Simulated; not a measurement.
A 54-atom cell of Al on the Ni site in NiAl (Pm-3m), charge 0, off equilibrium (a step of a relaxation). Calculation: PBE, PAW (plane waves to 420 eV). 4×4×4 shifted k-points, no spin polarisation. The relaxation began from host sites. No random moves were made, so the site's symmetry is held.

```
54
Lattice="8.679 0.000 0.000 0.000 8.679 0.000 0.000 0.000 8.679" Properties=species:S:1:pos:R:3 pbc="T T T"
Al     1.486     1.486     1.486
Al     0.000     0.000     0.000
Al     1.449     1.449     4.340
Ni     0.000     0.000     2.874
Al     1.486     1.486     7.193
Ni     0.000     0.000     5.804
Al     1.449     4.340     1.449
Ni     0.000     2.874     0.000
Al     1.449     4.340     4.340
Ni     0.000     2.902     2.902
Al     1.449     4.340     7.230
Ni     0.000     2.902     5.777
Al     1.486     7.193     1.486
Ni     0.000     5.804     0.000
Al     1.449     7.230     4.340
Ni     0.000     5.777     2.902
Al     1.486     7.193     7.193
Ni     0.000     5.777     5.777
Al     4.340     1.449     1.449
Ni     2.874     0.000     0.000
Al     4.340     1.449     4.340
Ni     2.902     0.000     2.902
Al     4.340     1.449     7.230
Ni     2.902     0.000     5.777
Al     4.340     4.340     1.449
Ni     2.902     2.902     0.000
Al     4.340     4.340     4.340
Ni     2.905     2.905     2.905
Al     4.340     4.340     7.230
Ni     2.905     2.905     5.774
Al     4.340     7.230     1.449
Ni     2.902     5.777     0.000
Al     4.340     7.230     4.340
Ni     2.905     5.774     2.905
Al     4.340     7.230     7.230
Ni     2.905     5.774     5.774
Al     7.193     1.486     1.486
Ni     5.804     0.000     0.000
Al     7.230     1.449     4.340
Ni     5.777     0.000     2.902
Al     7.193     1.486     7.193
Ni     5.777     0.000     5.777
Al     7.230     4.340     1.449
Ni     5.777     2.902     0.000
Al     7.230     4.340     4.340
Ni     5.774     2.905     2.905
Al     7.230     4.340     7.230
Ni     5.774     2.905     5.774
Al     7.193     7.193     1.486
Ni     5.777     5.777     0.000
Al     7.230     7.230     4.340
Ni     5.774     5.774     2.905
Al     7.193     7.193     7.193
Ni     5.774     5.774     5.774
```

Q: Which atoms (counted from 1) feel the largest forces, and how much energy is released by the end of this relaxation?

A: 
```
atom     Fx     Fy     Fz  size (eV/Å)
----  -----  -----  -----  -----------
Al1    0.26   0.26   0.26         0.44
Al5    0.26   0.26  -0.26         0.44
Al13   0.26  -0.26   0.26         0.44
Al17   0.26  -0.26  -0.26         0.44
Al49  -0.26  -0.26   0.26         0.44
Al53  -0.26  -0.26  -0.26         0.44
Al41  -0.26   0.26  -0.26         0.44
Al37  -0.26   0.26   0.26         0.44
```
Relaxation lowers the energy by 0.12 eV.
